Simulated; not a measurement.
This concerns the formation energy of Ti2C3 (Fm-3) from the elements. Reaction: 3 C (graphite) + 2 Ti (hcp) → Ti2C3 (Fm-3). The sign is products less reactants. The value is per atom of the solid.

Ti2C3 (Fm-3), 20 atoms in the cell; this is a structure built by hand that this text hasn't matched to a measured one; spin state with PBE: run without spin, k-point mesh 5×5×5 on the run's own vectors.
```
CELL_PARAMETERS angstrom
      0.00000     5.17904     5.17904
      5.17904     0.00000     5.17904
      5.17904     5.17904     0.00000
ATOMIC_POSITIONS crystal
  Ti 0.34695 0.34695 0.95916
  Ti 0.65305 0.65305 0.65305
  Ti 0.65305 0.04084 0.65305
  Ti 0.95916 0.34695 0.34695
  Ti 0.04084 0.65305 0.65305
  Ti 0.34695 0.95916 0.34695
  Ti 0.34695 0.34695 0.34695
  Ti 0.65305 0.65305 0.04084
  C  0.68141 0.31859 0.81072
  C  0.81072 0.18928 0.68141
  C  0.18928 0.81072 0.31859
  C  0.31859 0.68141 0.18928
  C  0.18928 0.68141 0.81072
  C  0.31859 0.81072 0.68141
  C  0.68141 0.18928 0.31859
  C  0.81072 0.31859 0.18928
  C  0.31859 0.18928 0.81072
  C  0.18928 0.31859 0.68141
  C  0.81072 0.68141 0.31859
  C  0.68141 0.81072 0.18928
```

C (graphite, P6₃/mmc), 4 atoms in the cell, k-point mesh 18×18×6 on the run's own vectors. Conventional cell: a = b = 2.4650 Å, c = 6.7411 Å, α = β = 90.00°, γ = 120.00°.

Ti (hcp, P6₃/mmc), 2 atoms in the cell; spin state with PBE: run without spin, k-point mesh 24×24×14 on the run's own vectors. Conventional cell: a = 2.8867 Å, b = 2.8867 Å, c = 4.5767 Å, α = 90.00°, β = 90.00°, γ = 120.00°.

All numbers come from an electronic-structure code, plane waves with PAW, its PAW set soft_1, cutoff 420 eV, 500 eV for r2SCAN. The structures are at rest with PBE+D3(BJ); other levels are single points on them. Neutral cells; Fermi-Dirac smearing of at most 0.10 eV in the solids, energies taken to zero width. The lattices are those relaxed with PBE+D3(BJ), so at other levels the solids can be strained, which adds to the spread. Larger cells are relaxed from a start prepared with the learned potential CHGNet, on a coarser mesh till forces fall under 0.03 eV/Å, which some starts already meet. A dispersion term (D3(BJ), or D4 for r2SCAN) was computed beside these levels and is taken off wherever the name lacks it. Space groups of crystals are read within 0.01 Å. No zero-point or thermal terms. Cells are local rest points, mostly with their start's symmetry.

Predict the value from r2SCAN+D4.

0.67 eV/atom, for 3 C (graphite) + 2 Ti (hcp) → Ti2C3 (Fm-3).

List the value at the remaining levels and say how far they part.


```csv
Level,value (eV/atom),less r2SCAN+D4
PBE,0.72,0.05
PBE+D3(BJ),0.78,0.11
```

The levels shown span 0.11 eV/atom, from r2SCAN+D4 (0.67) to PBE+D3(BJ) (0.78).
